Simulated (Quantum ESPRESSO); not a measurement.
Input and output of a self-consistent single point for a (111) slab of Cr (cut from a parent of space group no. 229; 10 atoms in the cell) (Quantum ESPRESSO).

Method of the run: PBE, SSSP 1.1.2 efficiency (PBE) pseudopotentials (plane waves; Quantum ESPRESSO).

The change in words: lattice scaled in the plane by 0.97; ecutwfc: 50 Ry → 30 Ry; ecutrho: 400 Ry → 240 Ry. Reference geometry:
```xyz
10
Lattice="4.2688 0.0000 0.0000 -2.1344 3.6969 0.0000 0.0000 0.0000 17.7134" Properties=species:S:1:pos:R:3 pbc="T T T"
Cr     4.1163     3.1687     5.8570
Cr     1.9819     1.9365     5.0000
Cr     1.9819     1.9365     7.5711
Cr     4.1163     0.7042     6.7141
Cr     4.1163     0.7042     9.2853
Cr     4.1163     3.1687     8.4281
Cr     4.1163     3.1687    10.9993
Cr     1.9819     1.9365    10.1423
Cr     1.9819     1.9365    12.7134
Cr     4.1163     0.7042    11.8564
```
Moments meant for the start (each program seeds them in its own way; μB, in the order of the atoms Cr Cr Cr Cr Cr Cr Cr Cr Cr Cr): 3.0 3.0 3.0 3.0 3.0 3.0 3.0 3.0 3.0 3.0.

Reference input (self-consistent single point, DFT, PBE, plane waves, SSSP 1.1.2 efficiency (PBE) pseudopotentials): ecutwfc = 50 Ry; ecutrho = 400 Ry; occupations = smearing; smearing = marzari-vanderbilt; degauss = 0.0099958 Ry; nspin = 2; mixing_mode = local-TF; potentials = {Cr: cr_pbe_v1.5.uspp.F.UPF}; K_POINTS = automatic 5 5 1 0 0 0; conv_thr = 1e-10 Ry; mixing_beta = 0.3. This run's input differs from it in these lines:

```diff
@@ -11,3 +11,3 @@
    ibrav = 4,
-   A = 4.2687768123,
+   A = 4.1407137034,
    C = 17.7134000000,
@@ -15,4 +15,4 @@
    ntyp = 1,
-   ecutwfc = 50,
-   ecutrho = 400,
+   ecutwfc = 30,
+   ecutrho = 240,
    occupations = 'smearing',
@@ -31,12 +31,12 @@
 ATOMIC_POSITIONS crystal
-Cr    1.3928576667    0.8571423333    0.3306565000
-Cr    0.7261910000    0.5238090000    0.2822720000
-Cr    0.7261910000    0.5238090000    0.4274250000
-Cr    1.0595243333    0.1904756667    0.3790380000
-Cr    1.0595243333    0.1904756667    0.5241935000
-Cr    1.3928576667    0.8571423333    0.4758065000
-Cr    1.3928576667    0.8571423333    0.6209620000
-Cr    0.7261910000    0.5238090000    0.5725750000
-Cr    0.7261910000    0.5238090000    0.7177280000
-Cr    1.0595243333    0.1904756667    0.6693435000
+Cr    1.3928570000    0.8571430000    0.3306565000
+Cr    0.7261903333    0.5238096667    0.2822720000
+Cr    0.7261903333    0.5238096667    0.4274250000
+Cr    1.0595236667    0.1904763333    0.3790380000
+Cr    1.0595236667    0.1904763333    0.5241935000
+Cr    1.3928570000    0.8571430000    0.4758065000
+Cr    1.3928570000    0.8571430000    0.6209620000
+Cr    0.7261903333    0.5238096667    0.5725750000
+Cr    0.7261903333    0.5238096667    0.7177280000
+Cr    1.0595236667    0.1904763333    0.6693435000
 K_POINTS automatic
```

Log, with long lists cut:

```
     Self-consistent Calculation

     iteration #  1     ecut=    30.00 Ry     beta= 0.30

---- Real-time Memory Report at c_bands before calling an iterative solver
           427 MiB given to the printing process from OS
           211 MiB allocation reported by mallinfo(arena+hblkhd)
------------------

     negative rho (up, down):  6.310E-02 2.367E-02

     total energy              =   -1755.36178745 Ry
     estimated scf accuracy    <      31.95857510 Ry

     total magnetization       =     7.73 Bohr mag/cell
     absolute magnetization    =     8.20 Bohr mag/cell

     iteration #  2     ecut=    30.00 Ry     beta= 0.30

   [... lines left out ...]

     Magnetic moment per site  (integrated on atomic sphere of radius R)
     atom   1 (R=0.253)  charge= 12.2600  magn= -2.2340
     atom   2 (R=0.253)  charge= 12.1587  magn=  2.7847
     atom   3 (R=0.253)  charge= 12.2795  magn= -1.1314
     atom   4 (R=0.253)  charge= 12.2491  magn=  1.4147
     atom   5 (R=0.253)  charge= 12.2774  magn=  0.4890
     atom   6 (R=0.253)  charge= 12.2774  magn=  0.4881
     atom   7 (R=0.253)  charge= 12.2491  magn=  1.4150
     atom   8 (R=0.253)  charge= 12.2795  magn= -1.1320
     atom   9 (R=0.253)  charge= 12.1587  magn=  2.7847
     atom  10 (R=0.253)  charge= 12.2600  magn= -2.2341
     End of self-consistent calculation

     the Fermi energy is     6.5069 ev

!    total energy              =   -1754.29652172 Ry
     estimated scf accuracy    <          8.2E-11 Ry
     smearing contrib. (-TS)   =       0.00110956 Ry
     internal energy E=F+TS    =   -1754.29763129 Ry

     total magnetization       =     3.03 Bohr mag/cell
     absolute magnetization    =    17.72 Bohr mag/cell

     convergence has been achieved in  60 iterations

     negative rho (up, down):  1.054E-02 1.204E-02

     Forces acting on atoms (cartesian axes, Ry/au):

     atom    1 type  1   force =    -0.00000004    0.00000002    0.04460555
     atom    2 type  1   force =    -0.00000081    0.00000047    0.02153530
     atom    3 type  1   force =     0.00000084   -0.00000048    0.00175586
   [... lines left out ...]
     Total force =     0.073438     Total SCF correction =     0.000019
   [... lines left out ...]

     negative rho (up, down):  1.054E-02 1.204E-02
          total   stress  (Ry/bohr**3)                   (kbar)     P=     -179.97
  -0.00126412  -0.00000000  -0.00000000         -185.96       -0.00       -0.00
  -0.00000000  -0.00126412   0.00000000           -0.00     -185.96        0.00
  -0.00000000   0.00000000  -0.00114203           -0.00        0.00     -168.00

   JOB DONE.
```

The run converged in 60 iterations. Against the reference run the free energy rises by 87.1 meV/atom, the largest force stays at 1.147 eV/Å and the size of the net moment stays at 0.30 μB/atom. The energy difference mixes the strain with the change of basis, so it is not a strain energy. The stress at 30 Ry likewise carries an error from the small basis (Pulay stress): the pressure falls from -9.1 to -18.0 GPa although the cell was compressed. The full log also holds: “c_bands:  2 eigenvalues not converged”.

The starting cell comes from a database of computed structures (which also holds hypothetical and non-ambient phases and stackings), without a prior relaxation at this level. The slab is cut from that crystal, and its faces are unrelaxed. Its lattice was rescaled in the plane by a random factor within 2.5 % of one. For this run, on top of that: lattice scaled in the plane by 0.97. The magnetic order is the one reached from the typed start: the moments alternate from layer to layer, except that the two middle layers are parallel, so both faces point the same way. Unbroken alternation through the slab was not tried and may lie lower. Forces in this geometry exceed 1 eV/Å.

Cost on one core of a shared machine: roughly 10 min.
